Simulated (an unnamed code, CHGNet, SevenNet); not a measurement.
# BeF2 (P3₁21, No. 152): properties by level of theory

```csv
level (code),lattice parameter a (Å),c axis length (Å)
CHGNet 0.3.0 (CHGNet),4.821,?
SevenNet-0 (SevenNet),4.865,?
SevenNet-l3i5 (SevenNet),4.785,5.237
PBE (unnamed code),4.846,?
rVV10 (unnamed code),4.701,5.165
Hartree–Fock (unnamed code),4.809,?
```

**Question.** What belongs in the gaps?

**Answer.** 
- CHGNet 0.3.0 (CHGNet), c axis length (Å): 5.285
- SevenNet-0 (SevenNet), c axis length (Å): 5.325
- PBE (unnamed code), c axis length (Å): 5.300
- Hartree–Fock (unnamed code), c axis length (Å): 5.264

The unnamed code's density-functional and Hartree–Fock values are scalar-relativistic unless marked +SOC, with PAW data made under PBE.
